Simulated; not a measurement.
## Zr: response to strain

Start from Zr in the hcp (Mg type) structure (space group P6_3/mmc, No. 194; a = 3.230 Å, c = 5.179 Å; relaxed with 0.1 eV smearing). Axes: x lies along a and z along c of the hexagonal cell.

Strains are applied to the cell and any free atomic positions relax.

Level of theory: PBE, without spin-orbit coupling.

Candidates:
(a) uniaxial strain ε_xx = −0.50 %
(b) uniaxial strain ε_xx = +3.00 %
(c) uniaxial strain ε_xx = −1.00 %
(d) uniaxial strain ε_xx = −2.00 %

Notes on the quantities. energy relative to the base: free energy F.

Question: Order them by energy relative to the base, lowest first.

Answer: (a) uniaxial strain ε_xx = −0.50 % (+0.2 meV/atom), (c) uniaxial strain ε_xx = −1.00 % (+1.0 meV/atom), (d) uniaxial strain ε_xx = −2.00 % (+4.1 meV/atom), (b) uniaxial strain ε_xx = +3.00 % (+8.4 meV/atom)

Stability against distortions was not tested. The final runs are not spin-polarised.
